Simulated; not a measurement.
Pulling apart bcc W on a (110) plane

A periodic column of 6 atoms of bcc W on a (110) plane, 13.5 Å high with a cross-section of 7.17 Å², is opened rigidly by δ between two planes (W and W) that lie 2.25 Å apart in the crystal; no atom relaxes. E is the energy per area over the closed crystal. It reaches 6.62 J/m² at δ = 3.5 Å and 6.667 J/m² at 7 Å, which is taken as W, the work of separation into unrelaxed faces. Rose's binding relation, made for metals, has E = W·[1 - (1 + t)·exp(-t)] with t = δ/λ, so each row gives a t, and t should be a line through zero in δ. At large t a small error in W moves t much: 1 % in W is about 0.05 at t = 3. The numbers are results of PBE (plane waves to 420 eV, PAW), not measurements. All rows share a 16×16×3 k mesh and Fermi-Dirac smearing of 0.1 eV (energies taken to zero smearing), without spin polarisation or spin-orbit coupling.

| δ (Å) | t | E (J/m²) |
|---|---|---|
| 0.30 | 0.53 | 0.664 |
| 0.45 | 0.80 | 1.277 |
| 0.60 | 1.08 | 1.946 |
| 0.80 | 1.45 | 2.830 |
| 1.00 | 1.83 | 3.636 |
| 1.70 | ? | ? |

### Question
Fit t against δ with a straight line, and predict the withheld value at δ = 1.70.

### Answer
With u = δ - 0.63, the rows have u = -0.33000, -0.18000, -0.03000, 0.17000, 0.37000. Means: u 0, t 1.138. About the means, the sum of products is 0.57230 and the sum of squares of u is 0.30800; the slope is their ratio. Least squares gives t = 1.138 + 1.858·u. Residuals (row less fit): 0.005, -0.004, -0.002, -0.004, 0.005; standard error 0.005 (degrees of freedom: 3). The slope gives λ = 0.54 Å, and the line's value at δ = 0 is -0.03, where the relation has zero. The relation's largest opening stress is W/(e·λ) = 6.667/(2.718 × 0.54) × 10 = 45 GPa; the steepest step between computed openings has 45 GPa. At the withheld row, u = 1.07000, so t = 1.138 + 1.858 × 1.07000 = 3.126. The calculation gives 3.20, 0.074 above the prediction (2.8 % of the range of t in the table). The row lies outside the fitted rows, so this is an extrapolation.

 Openings of 0.15, 1.3, 2.2 and 2.8 Å were run too and aren't shown. Only series are tabulated where E rises all the way to W of 0.6 J/m² or more and the shown t lie near a line through zero, so the table doesn't show how often the relation holds.

In energy, the predicted t means E = 6.667 × [1 - (1 + 3.13)·exp(-3.13)] = 5.46 J/m², against 5.52 J/m² from the run.

Each row is one calculation, so residuals can be the form's limits or numerical noise.
